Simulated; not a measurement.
Surface energy of faces of germanium in PBE and in LDA, in the program (plane waves, PAW). Symmetric slabs relaxed with PBE from ideal cuts in 1x1 cells (the lowest computed cut and spin start of each face; real faces may reconstruct in larger cells; symmetry kept the two top atoms of (110) level, and buckling could lower its energy); LDA values are single points on them, with the bulk at the same level. No spin-orbit coupling, no U.

```
face                                     PBE (J/m²)  LDA (J/m²)
---------------------------------------  ----------  ----------
(100)                                          1.39        1.68
(110)                                          1.23        1.45
(111)                                          1.04        1.22
(210)                                          0.95        1.23
(211) (like top atoms buckled by 0.8 Å)        1.04        1.28
(221) (4 Ge–Ge bonds formed)                   0.98        1.25
(310) (4 Ge–Ge bonds formed)                   0.98        1.18
(311)                                          1.06           ?
(320) (2 Ge–Ge bonds formed)                   0.91        1.16
```

Q: Fit a straight line y = a·x + b by least squares to the 8 complete rows (x: PBE (J/m²); y: LDA (J/m²)).

A: the means are x̄ = 1.0650 and ȳ = 1.3062; Σ(x − x̄)² = 0.18580 and Σ(x − x̄)(y − ȳ) = 0.19495, so a = 1.049 and b = ȳ − a·x̄ = 0.189. The largest residual is 0.060.

Q: What does the line predict for the withheld row, (311), and what did the calculation give?

A: the line gives 1.30; the calculation gave 1.31, a miss of 0.01, of the size of the fitted rows' scatter and rounding.

The program is a quantum-chemistry and plane-wave code.
